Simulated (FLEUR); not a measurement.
Worked example: self-consistent single point of a sheet of W₂C (3 atoms in the cell) in FLEUR.

Method: PBE, all-electron FLAPW (FLEUR, film geometry), scalar-relativistic valence.

The input file:

```xml
W2C
&input film=t /
5.9066717907 -0.0000000456 0.0000000000
-2.9533358559 5.1153278454 0.0000000000
0.0000000000 0.0000000000 13.8652174312 10.8652174312
1.0
1.0 1.0 1.0

3
6 0.0030290000 -0.0043550000 0.0040323626
74 0.3278950000 0.6791130000 2.4326087156
74 0.6690750000 0.3252420000 -2.4326087156

&comp jspins=1 /
&kpt div1=1 div2=1 div3=1 /
&end /
```

Log, with long lists cut:

```
      Welcome to FLEUR - inpgen   (www.flapw.de)
      MaX-Release 8.1          (www.max-centre.eu)
 Note:
 Default k point paths for film band structures
 are experimental. If the generated k point path
 is not correct please specify it directly.
 Processing k-point string: grid=1,1,1
 Generating a k-point grid:           1           1           1
**************FLEUR-Error*****************
Error message: nmop wrong
Error occurred in subroutine: kptmop
 Last known location:
STOP 1
```

The input generator stopped while making the k-point grid, before any SCF iteration. With `div1=6 div2=6 div3=1 gamma=t` in the `&kpt` line, the same cell ran to self-consistency. 

The starting cell was generated: these elements placed on a structure prototype, without a prior relaxation; it need not be a known phase or ordering of this composition. Its atoms were displaced at random. Spin-orbit coupling is off.
